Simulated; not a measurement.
Start of a relaxation of BP 10H (hchhhhhchh) (a stacking that need not occur in nature):

```yaml
crystal:
  lattice:
    - [3.21624, 0.00000, 0.00000]
    - [-1.60812, 2.78535, 0.00000]
    - [0.00000, 0.00000, 26.26053]
  atoms:
    - { symbol: B, position: [0.00000, 0.00000, 0.00000] }
    - { symbol: P, position: [0.00000, 0.00000, 0.07500] }
    - { symbol: B, position: [0.66667, 0.33333, 0.10000] }
    - { symbol: P, position: [0.66667, 0.33333, 0.17500] }
    - { symbol: B, position: [0.33333, 0.66667, 0.20000] }
    - { symbol: P, position: [0.33333, 0.66667, 0.27500] }
    - { symbol: B, position: [0.66667, 0.33333, 0.30000] }
    - { symbol: P, position: [0.66667, 0.33333, 0.37500] }
    - { symbol: B, position: [0.33333, 0.66667, 0.40000] }
    - { symbol: P, position: [0.33333, 0.66667, 0.47500] }
    - { symbol: B, position: [0.66667, 0.33333, 0.50000] }
    - { symbol: P, position: [0.66667, 0.33333, 0.57500] }
    - { symbol: B, position: [0.33333, 0.66667, 0.60000] }
    - { symbol: P, position: [0.33333, 0.66667, 0.67500] }
    - { symbol: B, position: [0.66667, 0.33333, 0.70000] }
    - { symbol: P, position: [0.66667, 0.33333, 0.77500] }
    - { symbol: B, position: [0.00000, 0.00000, 0.80000] }
    - { symbol: P, position: [0.00000, 0.00000, 0.87500] }
    - { symbol: B, position: [0.66667, 0.33333, 0.90000] }
    - { symbol: P, position: [0.66667, 0.33333, 0.97500] }
```

The numbers are results of PBE (plane waves to 420 eV, PAW), not measurements. Scalar-relativistic, without spin–orbit coupling. Its k-point mesh 9×9×2, Fermi–Dirac width 0.01 eV.

Held fixed: nothing of the cell; free forces relaxed under 0.01 eV/Å.

Task: What does it relax into, and how much energy is released?

Result: The energy falls by 0.036 eV, and the end has space group P3m1, which the start had and the run cannot lower.

```yaml
crystal:
  lattice:
    - [3.20282, 0.00000, 0.00000]
    - [-1.60141, 2.77372, 0.00000]
    - [0.00000, 0.00000, 26.46963]
  atoms:
    - { symbol: B, position: [0.00000, 0.00000, 0.00016] }
    - { symbol: P, position: [0.00000, 0.00000, 0.07523] }
    - { symbol: B, position: [0.66667, 0.33333, 0.10032] }
    - { symbol: P, position: [0.66667, 0.33333, 0.17455] }
    - { symbol: B, position: [0.33333, 0.66667, 0.19951] }
    - { symbol: P, position: [0.33333, 0.66667, 0.27462] }
    - { symbol: B, position: [0.66667, 0.33333, 0.29979] }
    - { symbol: P, position: [0.66667, 0.33333, 0.37480] }
    - { symbol: B, position: [0.33333, 0.66667, 0.39999] }
    - { symbol: P, position: [0.33333, 0.66667, 0.47501] }
    - { symbol: B, position: [0.66667, 0.33333, 0.50020] }
    - { symbol: P, position: [0.66667, 0.33333, 0.57522] }
    - { symbol: B, position: [0.33333, 0.66667, 0.60036] }
    - { symbol: P, position: [0.33333, 0.66667, 0.67543] }
    - { symbol: B, position: [0.66667, 0.33333, 0.70052] }
    - { symbol: P, position: [0.66667, 0.33333, 0.77476] }
    - { symbol: B, position: [0.00000, 0.00000, 0.79971] }
    - { symbol: P, position: [0.00000, 0.00000, 0.87482] }
    - { symbol: B, position: [0.66667, 0.33333, 0.89999] }
    - { symbol: P, position: [0.66667, 0.33333, 0.97501] }
```
